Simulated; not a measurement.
A self-consistent single point of a (001) slab of Mg2Sn (cut from a parent of space group no. 225; 12 atoms in the cell) with the unnamed code.

Method: LDA (PW92), PAW files made with PBE (plane waves; the unnamed code).

```
Mg2Sn
1.0
    4.82806     0.00000     0.00000
   -4.82806     4.82806     0.00000
    0.00000     0.00000    27.83050
Mg Sn
8 4
Direct
  0.50000   0.00000   0.40891
  0.50000   0.50000   0.40891
  0.50000   0.50000   0.28745
  0.50000   0.00000   0.28745
  0.50000   0.00000   0.65182
  0.50000   0.50000   0.65182
  0.50000   0.50000   0.53036
  0.50000   0.00000   0.53036
  0.00000   0.00000   0.46964
  0.00000   0.50000   0.34818
  0.00000   0.00000   0.71255
  0.00000   0.50000   0.59109
```

Reference input (self-consistent single point, DFT, LDA (PW92), plane waves, PAW files made with PBE): kpoints.mp_grid.grid = 5 5 1; hamiltonian.xc = lda; hamiltonian.pseudopotentials = {kind: paw} (the program's default PAW files); scf.occupations.method = fermi_dirac; scf.occupations.width = 0.1 eV. This run's input differs from it in these lines:

Unnamed-code input:
```diff
@@ -20,3 +20,3 @@
 kpoints:
-  mp_grid: { grid: [5, 5, 1] }
+  mp_grid: { grid: [19, 19, 1] }
 hamiltonian:
```

The program printed (abridged):

```
SCF iter   1: F=—  HF=-38732.548196 eV  |F-HF|=—  |Δ(HF+E_count)|=         —  Δρ=1.97e-2  dr2=4.18e1  ethr=3.10e-3  ⟨swp⟩=14.8  Hψ=23627  notcnv=0  defer=17
all-band conjugate gradients solve this SCF's bands
preconditioner: auto → LDOS
SCF iter   2: F=—  HF=-38730.564256 eV  |F-HF|=—  |Δ(HF+E_count)|=    1.98e0  Δρ=6.75e-3  dr2=1.05e0  ethr=3.10e-3  ⟨swp⟩=4.7  Hψ=10308  notcnv=0  defer=87
   [... lines left out ...]
SCF iter   7: F=—  HF=-38730.379400 eV  |F-HF|=—  |Δ(HF+E_count)|=   3.08e-5  Δρ=2.95e-5  dr2=2.03e-5  ethr=3.34e-7  ⟨swp⟩=2.0  Hψ=5144  notcnv=0  defer=74
SCF iter   8: F=—  HF=-38730.379507 eV  |F-HF|=—  |Δ(HF+E_count)|=   1.07e-4  Δρ=8.76e-6  dr2=2.10e-6  ethr=1.49e-8  ⟨swp⟩=2.0  Hψ=6552  notcnv=0  defer=74
SCF iter   9: F=—  HF=-38730.379507 eV  |F-HF|=—  |Δ(HF+E_count)|=   1.17e-7  Δρ=3.33e-6  dr2=3.35e-7  ethr=1.54e-9  ⟨swp⟩=2.0  Hψ=6472  notcnv=0  defer=74
SCF iter  10: F=-38730.379507 eV  HF=-38730.379507 eV  |F-HF|=3.03e-9  |Δ(HF+E_count)|=   8.70e-9  Δρ=1.02e-6  dr2=1.38e-8  ethr=7.35e-11  ⟨swp⟩=17.5  Hψ=21404  notcnv=0
SCF 1 converged in 10 iterations: F = -38730.379507 eV  dr2 = 1.38e-8
Free energy (F): -38730.379507 eV
Internal energy: -38730.190109 eV  (E = F + TS)
E sigma→0 (E₀):  -38730.284808 eV
Entropy (-TS):   -0.189398 eV (-15.783 meV/atom)
Fermi energy:    0.853205 eV
--- Forces (eV/Å), atoms counted from 1 ---
  atom   1  Mg    -0.00000000     0.00000000     0.08250581
  atom   2  Mg    -0.00000000     0.00000000     0.08250581
  atom   3  Mg     0.00000000     0.00000000     0.09880338
  atom   4  Mg     0.00000000     0.00000000     0.09880338
  atom   5  Mg    -0.00000000    -0.00000000     0.10653805
  atom   6  Mg     0.00000000     0.00000000     0.10653805
  atom   7  Mg     0.00000000     0.00000000     0.04586901
  atom   8  Mg    -0.00000000     0.00000000     0.04586901
   [... lines left out ...]
  atom  12  Sn     0.00000000     0.00000000    -0.30426002
--- Stress (GPa, compression-positive) ---
       -1.651956       0.000000      -0.000000
        0.000000      -1.651956       0.000000
       -0.000000       0.000000      -0.485462
  P = ⅓ Tr σ = -1.2631 GPa (-12.631 kbar)
  The stress holds the Pulay correction. Without it, at fixed plane waves, as pw.x and ABINIT print it: P = -1.2666 GPa
```

The run converged in 10 iterations. Against the reference run the free energy falls by 4.5 meV/atom and the largest force goes from 0.335 to 0.304 eV/Å.

The starting cell comes from a database of computed structures (which also holds hypothetical and non-ambient phases and stackings), without a prior relaxation at this level. The slab is cut from that crystal, and its faces are unrelaxed. Its lattice was rescaled in the plane by a random factor within 2.5 % of one. The two faces of this cut differ, and no dipole correction was used.

Cost on one core of a shared machine: roughly 3 min.
